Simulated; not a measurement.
## MD summary: GaSi15 near 1500 K

System: composition GaSi15, cell Ga4Si60, first heated far above this temperature, then brought to it, at a temperature that wasn't checked against the liquidus, so perhaps supercooled [in the run: it was liquid; mean temperature 1409 K (target 1500 K); density 2.65 g/cm³; mean pressure -0.8 GPa against a target of 0].

The numbers are results of PBE (plane waves, PAW), not measurements.

```
Property                                                           Result
-----------------  ------------------------------------------------------
number of atoms                                                        64
time step                                   2.0 fs; target pressure 0 GPa
sampled time       7.1 ps (NVE); in preparation the cell's shape was held
plane-wave cutoff                                                  420 eV
k-points                                       one point, (1/4, 1/4, 1/4)
Fermi-Dirac width                                                0.129 eV
spin                                not polarised; no spin-orbit coupling
```

| Quantity | Result |
|---|---|
| mean temperature | 1409 ± 10 K |
| mean pressure | -0.76 ± 0.10 GPa |
| volume per atom | 19.2 Å³ |
| density | 2.65 g/cm³ |
| first peak of g(Ga-Ga) | 2.55 Å, height 2.6 |
| first minimum of g(Ga-Ga) | near 3.6 Å |
| first peak of g(Ga-Si) | 2.65 Å, height 1.9 |
| first minimum of g(Ga-Si) | near 3.3 Å |
| first peak of g(Si-Si) | 2.44 Å, height 2.5 |
| first minimum of g(Si-Si) | near 3.1 Å |
| coordination of Ga (bonds up to Ga-Ga 3.62, Ga-Si 3.30 Å) | 7.1 (7-fold 32 %, 8-fold 23 %, 6-fold 21 %) |
| coordination of Si (bonds up to Ga-Si 3.30, Si-Si 3.10 Å) | 6.1 (6-fold 35 %, 5-fold 25 %, 7-fold 24 %) |
| Ga-Si-Si angle | mean 101°, spread 32°, most frequent near 86° |
| Si-Si-Si angle | mean 100°, spread 31°, most frequent near 94° |
| Ga-Ga-Si angle | mean 99°, spread 33°, most frequent near 88° |
| Si-Ga-Si angle | mean 98°, spread 33°, most frequent near 52° |
| state | all species diffuse (liquid) |
| diffusion coefficient of Si (no finite-size correction) | 19 × 10⁻⁵ cm²/s (± 3) |
| mean vibrational (phonon) frequency | 5.0 THz |

Preparation at the same level, by Langevin dynamics: ease 0.15 ps at 1420 K; melt 0.72 ps at 2839 K, volume free at 4 GPa; cool 0.28 ps from 2839 to 1920 K (3200 K/ps); cool 0.69 ps from 1920 to 1500 K (610 K/ps), volume free; settle 1.83 ps at 1500 K, volume free; hold 0.39 ps at 1500 K. The solute's share, one atom in sixteen, is far above doping levels in devices. Atoms moved only 3.6 Å² (mean square) in the hot stage, so mixing may be incomplete. The cell wasn't fully relaxed to the target pressure: the run's mean is -0.8 GPa. On the run's last frame a denser k-mesh moved the forces by 0.099 eV/Å rms, the static pressure by 0.10 GPa and the free energy by 10 meV/atom, which is about how far such values are converged. Warnings of the run: stress scf threshold loose, symmetry auto disabled.

Averages come from a short run of a small periodic cell.
